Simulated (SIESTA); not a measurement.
## Several settings converged on TiAl (P4mm, 2 atoms in the cell)

```
TiAl
1.0
    2.84415     0.00000     0.00000
    0.00000     2.84415     0.00000
    0.00000     0.00000     4.09035
Ti Al
1 1
Direct
  0.00000   0.00000   0.01222
  0.50000   0.50000   0.50000
```

Base method: GGA PBE, numerical atomic orbitals DZP, PseudoDojo PBE standard norm-conserving potentials (rewritten from UPF to PSML) run with SIESTA 5.4.2.

Base settings: XC.functional = GGA; XC.authors = PBE; potentials = PseudoDojo PBE standard; PAO.BasisSize = DZP; PAO.EnergyShift = 0.005 Ry; MeshCutoff = 350 Ry; kgrid.MonkhorstPack = 5 5 4; OccupationFunction = MP; OccupationMPOrder = 0; ElectronicTemperature = 1160.45 K.

Core times come from one kind of shared machine, to one figure; runs under 30 s give none.

**Shifted k-point meshes**

Only quantities that move along the ladder and can be compared are tabulated.

```csv
kgrid.MonkhorstPack,free energy less the last step's (meV/atom),pressure (GPa),largest difference of a force vector from the last step's (eV/Å),core time / last (rough)
2 2 2 shifted by 0.5 0.5 0.5,830.71,4.92,0.178,0.5
3 3 3 shifted by 0.5 0.5 0.5,65.60,-1.09,0.022,0.5
5 5 3 shifted by 0.5 0.5 0.5,-16.63,-3.14,0.002,0.6
6 6 4 shifted by 0.5 0.5 0.5,-7.14,-2.83,0.005,0.6
8 8 6 shifted by 0.5 0.5 0.5,-2.51,-2.62,0.004,0.6
13 13 10 shifted by 0.5 0.5 0.5,0.00,-2.62,0.000,1
```

Coarsest kgrid.MonkhorstPack that holds the forces within 0.02 eV/Å of the last step, with all finer ones: 5 5 3 shifted by 0.5 0.5 0.5; the step before is off by 0.022 eV/Å.

Coarsest kgrid.MonkhorstPack that holds the free energy within 5 meV/atom: not settled: the last two steps still differ by 2.5 meV/atom, over half the tolerance, so the ladder does not show it.

Coarsest kgrid.MonkhorstPack that holds the pressure within 1 GPa of the last step, with all finer ones: 5 5 3 shifted by 0.5 0.5 0.5; the step before is off by 1.5 GPa.

**The k-point mesh at a smearing width of 0.3 eV**

In this ladder: ElectronicTemperature = 3481.36 K.

Only quantities that move along the ladder and can be compared are tabulated.

```csv
kgrid.MonkhorstPack,free energy less the last step's (meV/atom),pressure (GPa),core time / last (rough)
4 4 3,46.82,-2.42,0.3
6 6 4,0.98,-2.26,0.3
9 9 6,1.50,-2.47,0.4
13 13 9,0.37,-2.48,0.8
15 15 11,0.00,-2.48,1
```

Coarsest kgrid.MonkhorstPack that holds the free energy within 2 meV/atom of the last step, with all finer ones: 6 6 4, at about 0.3 of the last step's time; the step before is off by 47 meV/atom.

Coarsest kgrid.MonkhorstPack that holds the pressure within 0.05 GPa of the last step, with all finer ones: 9 9 6, at about 0.4 of the last step's time; the step before is off by 0.22 GPa.

**The width of Methfessel-Paxton smearing**

In this ladder: kgrid.MonkhorstPack = 8 8 7; OccupationMPOrder = 1.

Narrow widths need finer meshes than wide ones, so the last steps can hold mesh noise.

Only quantities that move along the ladder and can be compared are tabulated; pressure and forces are left out, as mesh noise rules them at narrow widths.

| ElectronicTemperature | free energy less the last step's (meV/atom) |
|---|---|
| 11604.5 K | -4.64 |
| 5802.26 K | -3.44 |
| 3481.36 K | -1.43 |
| 1160.45 K | 0.00 |

Widest ElectronicTemperature that holds the free energy within 2 meV/atom: not settled: the last two steps still differ by 1.4 meV/atom, over half the tolerance, so the ladder does not show it.

On the base run: the starting cell has typed, rounded lattice constants, without a prior relaxation at this level. Its lattice was rescaled by up to half a per cent. One atom was moved a little off its site on purpose. Spin polarisation is off. Values carry the incompleteness of an atom-centred basis. Without a gap this mesh is coarse (it stands for a supercell whose shortest vector is 14 Å).

Left out of this page: 2 runs of the series outside the window shown, repeating another row's setting, or not comparable.
